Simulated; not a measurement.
Given:

```xyz
2
Lattice="3.2753 0.0000 0.0000 -1.6376 2.8365 0.0000 0.0000 0.0000 5.3074" Properties=species:S:1:pos:R:3 pbc="T T T"
In     0.0000     1.8910     1.3268
In     1.6376     0.9455     3.9805
```

Calculation: PBEsol, DFPT electron-phonon coupling, linearised Boltzmann equation (plane waves, PAW, scalar-relativistic). Condition of this run: hydrostatic pressure 2 GPa (the target of the relaxation). How the cell was made: relaxed with this functional, without spin-orbit coupling, then loaded as said.

Problem. What phonon-limited resistivity does this give at 300 K?

Solution. 9.1 (x), 9.1 (y), 7.5 (z) μΩ·cm.

Problem. How long is the mean free path there?

Solution. 8.3 (x), 8.3 (y), 8.8 (z) nm, weighted by the current that each state carries. Wires not much wider than this gain resistivity from their walls.

A metal at this level (no band gap). Only scattering by harmonic phonons is included (no impurities, grain boundaries, electron-electron scattering or thermal expansion). Spin-orbit coupling is left out. The squared frequency of the phonon mode least converged on the k mesh is uncertain by about 17 %. The run warned that the eigensolver left some states short of its tolerance. Halving the electron mesh (28x28x16) moves the resistivity by up to 11 % at 300 K, the mean free path by up to 3 %. Smearing 0.20 eV; phonons on a 5x5x3 q mesh, which this run doesn't test.

In under load (space group P6_3/mmc) is not the form stable at room temperature and pressure; it is a metastable, high-pressure, high- or low-temperature or hypothetical form.
